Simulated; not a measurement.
Consider P (space group Cmce, No. 64; a = 3.3229 Å, b = 10.1860 Å, c = 4.1579 Å; layered, stacked along the Cartesian y axis; relaxed with 0.1 eV smearing).

Structures relaxed with DFT with PBE-D3(BJ), PAW potentials and a 420 eV plane-wave cutoff, scalar-relativistic without spin-orbit coupling, earlier PAW set.

Base:

Simulated powder pattern, Cu Kα1, λ = 1.54056 Å (kinematic, ideal powder, no thermal factors, no anomalous dispersion; the 8 strongest lines at most, above 2 %, up to 2θ = 90°):

```json
[
 {"2θ (°)": "17.40", "I/Imax (%)": "20", "hkl": "(020)"},
 {"2θ (°)": "27.67", "I/Imax (%)": "38", "hkl": "(021)"},
 {"2θ (°)": "35.21", "I/Imax (%)": "42", "hkl": "(040)"},
 {"2θ (°)": "35.66", "I/Imax (%)": "100", "hkl": "(111)"},
 {"2θ (°)": "43.87", "I/Imax (%)": "15", "hkl": "(131)"},
 {"2θ (°)": "52.66", "I/Imax (%)": "14", "hkl": "(112)"},
 {"2θ (°)": "57.46", "I/Imax (%)": "36", "hkl": "(151)"},
 {"2θ (°)": "59.00", "I/Imax (%)": "21", "hkl": "(132)"}
]
```

Modification: the cell is scaled by 1.0089 in all directions, atoms relaxed at fixed cell.

Predict the new powder pattern.


Simulated powder pattern, Cu Kα1, λ = 1.54056 Å (kinematic, ideal powder, no thermal factors, no anomalous dispersion; the 8 strongest lines at most, above 2 %, up to 2θ = 90°):

```tsv
2θ (°)	d (Å)	I/Imax (%)	hkl
17.24	5.138	22	(020)
27.42	3.249	40	(021)
34.89	2.569	40	(040)
35.34	2.538	100	(111)
43.46	2.081	14	(131)
52.16	1.752	14	(112)
56.90	1.617	36	(151)
58.43	1.578	22	(132)
```

The indices refer to the base's conventional cell; one index is shown for lines that coincide.

The base cell is relaxed; the modified cell carries an imposed strain. Stability against distortions was not tested.
